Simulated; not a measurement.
**A computed series for MnCl2: magnetic orders**

Consider MnCl₂ (space group R-3m, No. 166; a = 3.669 Å, c = 17.433 Å (hexagonal axes); ferromagnetic; layered, stacked along the Cartesian z axis).

Each order is relaxed in cell and atoms; arrows give the starting signs on the magnetic atoms. The wavevector q refers to the three-atom primitive rhombohedral cell, not the hexagonal axes: both ↑↓ starts have stripes of opposite spin within each Mn layer and differ in how the stripes stack from layer to layer.

All numbers come from r2SCAN+rVV10, no spin-orbit coupling.

Candidates:
(a) ↑↓ start, q = (0, 0, 1/2), 6 atoms
(b) non-magnetic
(c) ↑↓ start, q = (0, 1/2, 1/2), 6 atoms

Before the change:

| Item | Value |
|---|---|
| Band gap | 2.72 eV |

Q: Order them by band gap, lowest first.

A: (b) non-magnetic (zero), (a) ↑↓ start, q = (0, 0, 1/2), 6 atoms (3.01 eV), (c) ↑↓ start, q = (0, 1/2, 1/2), 6 atoms (3.05 eV)

The magnetic state is the one reached from the starting moments; the real material's order can differ, and small cells can't hold many antiferromagnetic ones. No phonon test of stability was made. No Hubbard U is applied, and correlation can decide whether such a compound is a metal. Where the two band edges lie in opposite spin channels, the gap is a spin-flip gap. Spin-polarised in the final run: ↑↓ start, q = (0, 0, 1/2), 6 atoms, base and ↑↓ start, q = (0, 1/2, 1/2), 6 atoms; the other runs are not.
